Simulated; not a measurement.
# Pulling apart hcp Re on a (0001) plane

A periodic column of 6 atoms of hcp Re on a (0001) plane, 13.4 Å high with a cross-section of 6.67 Å², is opened rigidly by δ between two planes (Re and Re) that lie 2.24 Å apart in the crystal; no atom relaxes. E is the energy per area over the closed crystal. It reaches 5.78 J/m² at δ = 3.5 Å and 5.813 J/m² at 7 Å, which is taken as W, the work of separation into unrelaxed faces. Rose's binding relation, made for metals, has E = W·[1 - (1 + t)·exp(-t)] with t = δ/λ, so each row gives a t, and t should be a line through zero in δ. At large t a small error in W moves t much: 1 % in W is about 0.05 at t = 3. All values below come from PBE (plane waves to 420 eV, PAW). All rows share a 17×17×3 k mesh and Fermi-Dirac smearing of 0.1 eV (energies taken to zero smearing), without spin polarisation or spin-orbit coupling.

| δ (Å) | t | E (J/m²) |
|---|---|---|
| 0.30 | 0.56 | 0.633 |
| 0.45 | 0.85 | 1.211 |
| 0.60 | 1.14 | 1.836 |
| 0.80 | 1.54 | 2.646 |
| 1.00 | 1.94 | 3.362 |
| 1.70 | ? | ? |

The 5 complete rows are fitted with a straight line, t against δ. With u = δ - 0.63, the rows have u = -0.33000, -0.18000, -0.03000, 0.17000, 0.37000. Means: u 0, t 1.206. About the means, the sum of products is 0.60760 and the sum of squares of u is 0.30800; the slope is their ratio. Least squares gives t = 1.206 + 1.973·u. Residuals (row less fit): 0.005, -0.001, -0.007, -0.001, 0.004; standard error 0.006 (degrees of freedom: 3). The slope gives λ = 0.51 Å, and the line's value at δ = 0 is -0.04, where the relation has zero. The relation's largest opening stress is W/(e·λ) = 5.813/(2.718 × 0.51) × 10 = 42 GPa; the steepest step between computed openings has 42 GPa.

Question: Estimate the missing t (δ = 1.70); what did the run itself give?

Answer: u = 1.07000, so t = 1.206 + 1.973 × 1.07000 = 3.317. The calculation gives 3.38, 0.063 above the prediction (2.2 % of the range of t in the table). The row lies outside the fitted rows, so this is an extrapolation.

 Openings of 0.15, 1.3, 2.2 and 2.8 Å were run too and aren't shown. Only series are tabulated where E rises all the way to W of 0.6 J/m² or more and the shown t lie near a line through zero, so the table doesn't show how often the relation holds.

In energy, the predicted t means E = 5.813 × [1 - (1 + 3.32)·exp(-3.32)] = 4.91 J/m², against 4.95 J/m² from the run.

Each row is one calculation, so residuals can be the form's limits or numerical noise.
